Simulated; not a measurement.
## Pressure series in FeS2

Consider FeS2 (space group Pnnm, No. 58; a = 4.431 Å, b = 5.401 Å, c = 3.379 Å; non-magnetic).

Cell and atoms are relaxed at each pressure.

All numbers come from an electronic-structure code, r2SCAN, PAW, cutoff 500 eV, no spin-orbit coupling.

Candidates:
(a) pressure −2 GPa
(b) pressure 10 GPa
(c) pressure 7.5 GPa
(d) pressure 5 GPa

For the base:

```
Quantity              Result
-------------------  -------
Smallest direct gap  1.66 eV
```

**Question.** Order them by smallest direct gap, highest first.

**Answer.** (b) pressure 10 GPa (1.75 eV), (c) pressure 7.5 GPa (1.73 eV), (d) pressure 5 GPa (1.70 eV), (a) pressure −2 GPa (1.64 eV)

Load acts through the strain it causes; cell and atoms are relaxed under it. Stability against distortions was not tested. Competing high-pressure phases were not computed. Starting moments died away, wholly or in part, for the base; another magnetic solution may exist. The final runs are not spin-polarised.
